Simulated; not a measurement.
Starting geometry of a relaxation of a model of amorphous C₁₂₀B₁₂, as a machine-learned potential (CHGNet) left it. It is a model cell: composition and starting density were chosen by hand, and all elements were melted together.

```
CELL_PARAMETERS angstrom
     10.43793     0.00000     0.00000
      0.00000    10.43793     0.00000
      0.00000     0.00000    10.43793
ATOMIC_POSITIONS crystal
  C  0.19404 0.80901 0.38690
  C  0.48622 0.41166 0.05262
  C  0.63761 0.08706 0.10272
  C  0.61596 0.27994 0.24114
  C  0.46779 0.23796 0.91908
  C  0.99483 0.99331 0.43045
  C  0.93736 0.37983 0.21425
  C  0.06965 0.04801 0.33437
  C  0.56932 0.33511 0.46071
  C  0.88319 0.89050 0.81099
  C  0.66369 0.95821 0.30895
  C  0.23040 0.18260 0.24624
  C  0.38751 0.80728 0.97117
  C  0.85712 0.95240 0.59472
  C  0.13637 0.35357 0.58745
  C  0.24130 0.65470 0.22342
  C  0.09853 0.23909 0.04893
  C  0.84251 0.40377 0.30943
  C  0.60156 0.60312 0.40057
  C  0.28836 0.51947 0.03755
  C  0.52944 0.12126 0.64713
  C  0.51906 0.68656 0.84123
  C  0.09031 0.58775 0.45767
  C  0.74867 0.22999 0.62357
  C  0.94394 0.37549 0.71745
  C  0.28828 0.74428 0.31732
  C  0.19815 0.85609 0.61891
  C  0.20311 0.90192 0.06098
  C  0.53716 0.11436 0.41256
  C  0.12164 0.48033 0.86518
  C  0.61216 0.22616 0.37492
  C  0.16987 0.63227 0.56372
  C  0.17167 0.74888 0.89220
  C  0.12004 0.21182 0.61669
  C  0.05727 0.00266 0.20727
  C  0.53521 0.28909 0.02378
  C  0.97411 0.85883 0.43519
  C  0.11728 0.82667 0.99685
  C  0.91159 0.54760 0.03717
  C  0.37492 0.35677 0.60586
  C  0.30637 0.74853 0.87964
  C  0.87350 0.25228 0.66797
  C  0.51236 0.75027 0.95983
  C  0.02394 0.42269 0.60741
  C  0.33100 0.04175 0.68588
  C  0.22397 0.95843 0.70906
  C  0.34568 0.95303 0.47145
  C  0.33413 0.07623 0.54570
  C  0.52280 0.47940 0.16071
  C  0.61014 0.41660 0.24589
  C  0.02269 0.57481 0.80638
  C  0.51723 0.68255 0.28811
  C  0.81635 0.94388 0.15284
  C  0.50055 0.10601 0.87678
  C  0.80482 0.72032 0.32711
  C  0.12979 0.97368 0.79766
  C  0.84014 0.32316 0.41575
  C  0.98744 0.86338 0.02956
  C  0.81011 0.57116 0.65725
  C  0.99264 0.53020 0.52975
  C  0.33396 0.90247 0.05034
  C  0.33195 0.59365 0.14699
  C  0.87492 0.83390 0.51960
  C  0.06261 0.77642 0.37729
  C  0.66244 0.13567 0.66653
  C  0.45944 0.15042 0.52442
  C  0.13348 0.21542 0.77711
  C  0.68728 0.62620 0.66592
  C  0.45467 0.58569 0.20018
  C  0.12930 0.11901 0.99520
  C  0.11070 0.62059 0.21878
  C  0.73920 0.63357 0.88921
  C  0.38693 0.66979 0.79174
  C  0.38051 0.02549 0.10765
  C  0.60609 0.75227 0.19058
  C  0.25677 0.54660 0.61533
  C  0.96014 0.92864 0.14968
  C  0.95076 0.25722 0.45627
  C  0.81170 0.71101 0.47296
  C  0.60590 0.73155 0.05819
  C  0.01059 0.32471 0.99226
  C  0.55016 0.98874 0.37355
  C  0.34855 0.56548 0.71726
  C  0.15903 0.15778 0.37803
  C  0.20930 0.14619 0.51631
  C  0.25531 0.41604 0.57254
  C  0.60343 0.22090 0.12259
  C  0.63654 0.05879 0.87129
  C  0.95104 0.41722 0.07775
  C  0.24099 0.87602 0.49279
  C  0.14109 0.73990 0.64761
  C  0.12692 0.09836 0.86162
  C  0.96677 0.18401 0.58054
  C  0.08629 0.71405 0.78010
  C  0.36085 0.34079 0.87715
  C  0.78524 0.94317 0.01871
  C  0.44272 0.90185 0.39659
  C  0.71670 0.66360 0.01802
  C  0.37721 0.43657 0.98088
  C  0.44557 0.07757 0.74293
  C  0.41865 0.77801 0.33700
  C  0.14065 0.26039 0.17717
  C  0.79455 0.62306 0.24259
  C  0.80903 0.96248 0.72674
  C  0.81025 0.61918 0.10550
  C  0.87187 0.59123 0.54167
  C  0.05575 0.64724 0.33970
  C  0.04535 0.31279 0.25639
  C  0.69528 0.03445 0.98741
  C  0.71599 0.02486 0.20910
  C  0.16272 0.53139 0.98930
  C  0.88069 0.88623 0.94531
  C  0.93620 0.04772 0.53983
  C  0.05384 0.25551 0.37550
  C  0.16162 0.02567 0.10863
  C  0.70543 0.04392 0.75819
  C  0.45800 0.29130 0.53260
  C  0.89357 0.50912 0.75666
  C  0.64337 0.64653 0.79291
  C  0.27856 0.08468 0.16999
  B  0.87962 0.57032 0.88875
  B  0.49937 0.06371 0.03778
  B  0.58463 0.46116 0.38805
  B  0.04394 0.33624 0.84082
  B  0.05979 0.56722 0.08751
  B  0.67010 0.66295 0.51901
  B  0.02671 0.85776 0.78830
  B  0.72051 0.50484 0.30627
  B  0.71491 0.28718 0.48777
  B  0.20985 0.34269 0.82537
  B  0.72235 0.82816 0.26307
  B  0.37539 0.41569 0.74235
```

All values below come from PBE, scalar-relativistic without spin-orbit coupling (plane waves to 420 eV, PAW). Sampling: one k-point at (1/4, 1/4, 1/4); Fermi-Dirac width 0.05 eV; no spin polarisation. One k-point is coarse where levels lie close to the Fermi energy, as here: forces can move by some tenths of an eV/Å on a denser mesh. The cell may change its shape at fixed volume.

Cut-offs for bonds: C-C 1.80 Å, C-B 1.94 Å, B-B 2.02 Å.

Problem. What does the relaxation do?

Solution. The energy falls by 59 meV/atom in 23 steps, and the largest force component goes from 2.80 to 0.021 eV/Å. Self-consistency was reached. Stress components of up to 3.4 GPa stay. Mean coordination at one set of cut-offs (metal atoms count anions alone where O, N, F or Cl are present): C 3.20 to 3.23, B 3.83 to 3.50. A later run seeded with moments kept them and lay lower, so this end isn't the lowest state found.

Problem. Which 6 atoms move most, and how (Å, apart from the cell's own change and a common shift)?

Solution. 
```tsv
atom	dx	dy	dz
C107	-0.52	0.22	-0.09
C75	0.31	-0.34	0.17
C55	0.40	-0.23	-0.03
C103	-0.41	-0.03	-0.11
C19	-0.39	0.02	0.15
C21	-0.03	0.41	0.00
```
